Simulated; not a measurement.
Surface energy of the (320) surface of fcc Ir in its 1x1 cell, outermost plane spacing 0.54 Å in the ideal cut, worked from total energies, which count from the potentials' own zero.

All values below come from LDA, at the PBE geometry (plane waves to 420 eV, PAW).

Slab: 20 atoms, 10.2 Å thick at the start (thin: gaps and levels are the slab's own); k 10x6x1, smearing 0.1 eV, dipole-corrected; single point; on the structure that PBE left under its start's symmetry; no spin, no spin-orbit, no U.

```tsv
quantity	value
slab, Ir20	-233254.8972 eV
bulk cell, Ir, on the slab's in-plane mesh	-11663.3556 eV
area of one face	27.014 Å²
```

Q: What surface energy follows, as the mean over the slab's two faces?

A: the slab holds N = 20 bulk cells, so E(slab) − N·E(bulk) = 12.215 eV. Divided by 2A = 54.03 Å² this is 226.1 meV/Å², and with 1 eV/Å² = 16.02 J/m², γ = 3.62 J/m².
